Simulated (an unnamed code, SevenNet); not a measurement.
For TaS2 (R3m, No. 160, 3 atoms in the cell; start mp-10014; a measured phase of this formula has another space group), the machine-learned potential SevenNet-l3i5 (trained on PBE and PBE+U data) gives:

| Quantity | Result |
|---|---|
| equilibrium lattice constant a | 3.346 Å |
| c axis length | 21.625 Å |

What does PBE-D4 (unnamed code, plane waves, PAW) give for the same quantities?


- lattice constant a: 3.311 Å (drops by 1.0 %)
- lattice parameter c: 18.197 Å (shrinks by 16 %)

Changes are worked out from the printed values.

Unless a cell is named, each level is at its own relaxed cell (SevenNet-l3i5 23.29, PBE-D4 19.20 Å³/atom).

Levels without +SOC leave out spin–orbit coupling, which shifts energies and cells of such heavy elements.

Caveats: the layers have the same stacking at both levels but lie much further apart with SevenNet-l3i5, whose PBE training data lack the dispersion that D4 adds; the relaxation could not lower the start's symmetry, so the cell can be a saddle point above a distorted one (SevenNet-l3i5, PBE-D4). The unnamed code's density-functional and Hartree–Fock values are scalar-relativistic unless marked +SOC, with PAW data made under PBE.

A start named mp-… is a Materials Project structure, which need not be a measured phase.
